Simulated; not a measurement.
Convergence series on a (001) slab of Sn (cut from a parent of space group no. 227; 4 atoms in the cell)

```xyz
4
Lattice="4.6331 0.0000 0.0000 -4.6331 4.6331 0.0000 0.0000 0.0000 16.9275" Properties=species:S:1:pos:R:3 pbc="T T T"
Sn     0.0000     0.0000     7.6425
Sn     2.3166     0.0000     6.0000
Sn    -2.3166     2.3166    10.9275
Sn     0.0000     2.3166     9.2850
```

Method of the run: PBE (plane waves, PAW).

The starting cell comes from a database of computed structures (which also holds hypothetical and non-ambient phases and stackings), without a prior relaxation at this level. The slab is cut from that crystal, and its faces are unrelaxed. Its lattice was rescaled in the plane by a random factor within 2.5 % of one.

Held fixed: basis.ecutwfc = 420 eV; kpoints.mp_grid.grid = 10 10 1; hamiltonian.xc = pbe; hamiltonian.pseudopotentials = {kind: paw} (the program's default PAW files); scf.occupations.method = cold; scf.occupations.width = 0.2 eV.

ΔF is the free energy per atom less that of the last row (28.0).

| vacuum between outermost atoms (Å) | ΔF (meV/atom) | largest force (eV/Å) | plane waves |
|---|---|---|---|
| 3.0 | -263.0 | 1.280 | 3339 |
| 4.0 | -63.0 | 0.633 | 3765 |
| 5.0 | -3.9 | 0.358 | 4161 |
| 6.0 | 2.3 | 0.327 | 4589 |
| 8.0 | 0.66 | 0.304 | 5419 |
| 10.0 | 0.09 | 0.301 | 6289 |
| 12.0 | 0.01 | 0.301 | 7129 |
| 15.0 | 0.00 | 0.301 | 8355 |
| 18.0 | 0.00 | 0.300 | 9613 |
| 22.0 | 0.00 | 0.300 | 11305 |
| 28.0 | 0.00 | 0.301 | 13823 |

Energy within 2 meV/atom of the last row: from vacuum between outermost atoms (Å) = 8.0 on; the one before it is off by 2.3 meV/atom.

Largest force within 0.005 eV/Å of the last row: from vacuum between outermost atoms (Å) = 8.0 on; the one before it is off by 0.026 eV/Å. The value it settles on is 0.301 eV/Å at this level of theory and with the other settings as held.

Left out of this page: 1 run of the series outside the window shown, repeating another row's setting, or not comparable.

Keys are those of the program.
